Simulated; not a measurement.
Consider a (110) superlattice of 9 layers of MgS and 11 of ZnSe (both in the zinc blende type), in-plane lattice that of GaAs; the cell holds Mg9S9Zn11Se11 (MgS held in this type, which need not be the stable form); the substrate's cell, relaxed on its own mesh, departs from cubic by 0.1 %. Offsets are the edge of ZnSe less that of MgS.

Values marked by level come from PBE (plane waves to 420 eV, PAW); HSE06 (plane waves to 420 eV, PAW). Geometries and values that name no level are of the first. Spin–orbit coupling is left out; PBE gaps are too small against experiment. Its k-point mesh 6×4×1, Fermi–Dirac width 0.01 eV. HSE06 ran on meshes of its own (5×4×5); its edges and gaps are taken over the mesh and over extra points off it, mostly where PBE has its edges.

Problem. Predict its period, gap and band alignment.

Solution. 
- period = 40.26 Å
- in-plane lattice vector = 4.064 Å
- strain of bulk MgS held on this lattice, in plane and along the normal = +0.87 and +0.77 %, then -0.69 %
- PBE gap of the superlattice over the mesh and listed points off it = 1.40 eV
- valence offset, ZnSe less MgS (PBE) = +1.23 eV
- valence offset, ZnSe less MgS (HSE06 edges on the PBE line-up) = +1.32 eV
